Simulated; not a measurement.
Os (hcp), pyramidal I {10-11} plane, cut in the gap of 0.35 Å, slip along 1/3<11-20>. One fault in a tilted periodic cell of 14 layers (14.638 Å high, held); atoms relax along the normal alone, which with the held height raises the peaks somewhat. Slip vector 2.754 Å long. k-points: Γ-centred 15×8×3 mesh; occupations: Fermi-Dirac, 0.10 eV; spin polarisation not allowed. Scalar-relativistic, no spin-orbit coupling.

**Question.** What shape of the fault-energy line (peak, inner minima, steepest slope) does the program with PBE give?

**Answer.** 
* **highest fault energy on the line**: 2280 mJ/m² at 0.58 of the slip
* **first maximum (unstable fault energy)**: 2280 mJ/m² at 0.42
* **inner minima (faults that can rest on this line)**: 2260 mJ/m² at 0.50
* **steepest rise (ideal shear stress of rigid slip, from neighbouring points)**: 34 GPa
* **pressure of the held cell at the peak**: 5.07 GPa
(fraction of slip, γ (mJ/m²)): (0.000, 0); (0.083, 350); (0.167, 1126); (0.250, 1846); (0.333, 2229); (0.417, 2281); (0.500, 2257); (0.583, 2282); (0.667, 2230); (0.750, 1847); (0.833, 1127); (0.917, 350)
